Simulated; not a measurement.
Input for (MgSe)6/(CdSe)6 rock salt (001) superlattice on BaO (CdSe held in this type, which need not be the stable form):

Input:
```yaml
crystal:
  lattice:
    - [3.94120229, 0.0, 0.0]
    - [0.0, 3.94120229, 0.0]
    - [0.0, 0.0, 34.065063998]
  atoms:
    - { symbol: Mg, position: [0.0, 0.0, -0.00021635] }
    - { symbol: Se, position: [0.5, 0.5, 0.000141494] }
    - { symbol: Mg, position: [0.5, 0.5, 0.080507014] }
    - { symbol: Se, position: [0.0, 0.0, 0.080308047] }
    - { symbol: Mg, position: [0.0, 0.0, 0.160586565] }
    - { symbol: Se, position: [0.5, 0.5, 0.160705816] }
    - { symbol: Mg, position: [0.5, 0.5, 0.241019868] }
    - { symbol: Se, position: [0.0, 0.0, 0.240900617] }
    - { symbol: Mg, position: [0.0, 0.0, 0.321099419] }
    - { symbol: Se, position: [0.5, 0.5, 0.321298386] }
    - { symbol: Mg, position: [0.5, 0.5, 0.401822784] }
    - { symbol: Se, position: [0.0, 0.0, 0.401464939] }
    - { symbol: Cd, position: [0.0, 0.0, 0.486056973] }
    - { symbol: Se, position: [0.5, 0.5, 0.484464786] }
    - { symbol: Cd, position: [0.5, 0.5, 0.571624637] }
    - { symbol: Se, position: [0.0, 0.0, 0.571285131] }
    - { symbol: Cd, position: [0.0, 0.0, 0.657785589] }
    - { symbol: Se, position: [0.5, 0.5, 0.657562294] }
    - { symbol: Cd, position: [0.5, 0.5, 0.743820845] }
    - { symbol: Se, position: [0.0, 0.0, 0.744044139] }
    - { symbol: Cd, position: [0.0, 0.0, 0.829981796] }
    - { symbol: Se, position: [0.5, 0.5, 0.830321303] }
    - { symbol: Cd, position: [0.5, 0.5, 0.91554946] }
    - { symbol: Se, position: [0.0, 0.0, 0.917141647] }
basis:
  ecutwfc: 500
  ecutrho_ratio: 4
  xc_grid: 4
kpoints:
  mp_grid: { grid: [8, 8, 1] }
hamiltonian:
  xc: r2scan
  dispersion: none
  pseudopotentials: { kind: paw }
scf:
  n_extra_bands: 25
  occupations: { method: fermi_dirac, width: 0.01 }
  convergence: { dr2_threshold: 0.000000001 }
output:
  eigenstates:
    kpoints:
      - [0, 0, 0]
      - [0, 0, 0.5]
      - [0.5, 0.5, 0]
      - [0.5, 0, 0]
      - [0, 0.5, 0]
    e_range: [-4, 6]
    localisation: true
  eigenvalues: true
```

Computed with r2SCAN (plane waves to 500 eV, PAW). Scalar-relativistic, without spin–orbit coupling. Its k-point mesh 8×8×1, Fermi–Dirac width 0.01 eV.

Problem. Write the closing report of this run, without the band table and long remarks, to eight decimals at most.

Solution. 
```
SCF converged after 10 iterations
Free energy (F): -126930.250896 eV
Harris-Foulkes:  -126930.250896 eV  (|F-HF|=0.00e0)
Internal energy: -126930.250890 eV  (E = F + TS)
E sigma→0 (E₀):  -126930.250893 eV
Entropy (-TS):   -0.000005 eV (0.000 meV/atom)
Fermi energy:    8.985900 eV
--- Per-component energies (eV) ---
  E_band       = -9464.242903
  E_kinetic    = 4926.283540
  E_local      = -74867.327161  (includes V_loc(G=0)·N_el)
  E_nonlocal   = -6364.697307
  E_hartree    = 35403.872323
  E_xc         = -2362.474632
  E_vxc        = -2989.723183  (∫ρ·V_xc dr)
  E_paw        = -49520.603371  (= ΣΔE_a)
  E_vpaw       = -1155.516780  (= ΣTr[D̂ρ^β])
  E_aug_tail   = -0.002472  (compensation charges beyond the density's cutoff)
  E_vtau       = 178.997187  (kinetic-family band-sum trace: ∫τ·v_τ [+ j·A + Jᵃ·Aᵃ] dr)
  E_ewald      = -34120.578694
  E_core_change = -24.723116  (= ΣΔE_core)
  E_smearing   = -0.000005  (= −TS)
  E_closure    = 0.000000  (closes the sum)
  Σ components = -126930.250896   (vs F -126930.250896, Δ=0.00e0)
```

Cost: very roughly 6 core-minutes.
